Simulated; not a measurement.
Si3Ge, liquid, 64 atoms, at several temperatures near zero pressure, 6.1 to 7.7 ps sampled at each; residual pressures blur the volumes. Calculation: PBE (plane waves, PAW). Every row comes from its own trajectory. k-points: one point, (1/4, 1/4, 1/4); no spin polarisation or spin-orbit coupling. On one frame of each DFT run, denser k-meshes moved the pressure by 0.00 to 0.16 GPa and the forces by up to 0.11 eV/Å rms. Nuclei are classical. No melting point of this composition is cited, so it may be supercooled at 1403 K. Block errors of the runs reach ±8 K and ±0.10 GPa; they miss slow fluctuations and the cell's size. Runs that failed, or whose walks weren't shown free of jumps between electronic states, aren't listed. In preparation the cell's shape was held. The atoms began on random sites, so units and networks may differ from a laboratory melt's. Diffusion coefficients are uncertain by up to 20 % (spread between four groups of atoms) and carry no finite-size correction.

```csv
1000/T (1/K),T (K),P (GPa),V (Å³/atom),first peak of g(Si-Si) (Å),its height,D(Si) (10⁻⁵ cm²/s)
0.713,1403,-0.04,19.78,2.46,2.7,21
0.574,1743,0.59,19.96,2.43,2.5,26
0.524,1907,-0.52,21.16,2.48,2.2,?
```

Question: Fit ln D linearly in (1000/T) on the other rows and predict the withheld entries (an extrapolation); show the fit.

Answer: 
- D(Si) (10⁻⁵ cm²/s): the line through the two other rows gives ln D = 4.140 − 1.54 × (1000/T), so 28 at (1000/T) = 0.524. The run gave 23, 5.1 below the line (102 % of the span of this column). With each D uncertain by up to 20 %, neither this miss nor the rise between the two fitted rows is resolved, so the slope gives no reliable activation energy.
